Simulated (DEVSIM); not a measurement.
Structure: TiN/SiO2/p-Si capacitor, at 300 K.

Layer 1 from the left is SiO2, thickness (nm) 30.0. Layer 2 from the left is Si, thickness (nm) 620, Na (cm⁻³) 1.7e17.

Metal gate on the left, work function 4.7 eV. Fixed charge at the semiconductor interface 1.1e10 cm⁻² (in units of +e); no interface traps.

The device is made up for the run: typed textbook-type constants, with dimensions and the other settings drawn at random. Values at 300 K.

SiO2: gap (eV) 9, affinity (eV) 0.9, permittivity 3.9. Si: gap (eV) 1.124, affinity (eV) 4.05, permittivity 11.7, Nc (cm⁻³) 2.86e19, Nv (cm⁻³) 3.1e19.

Simulated with DEVSIM: 1D Poisson equation in equilibrium, Boltzmann statistics, complete ionisation; no quantum confinement or tunnelling. Metal contacts follow the ideal Schottky-Mott rule: no Fermi-level pinning, no interface dipoles.

What does the simulation give for the minimum of the low-frequency capacitance, the flat-band voltage?

minimum of the low-frequency capacitance 0.0645 μF/cm²; flat-band voltage -0.35 V.
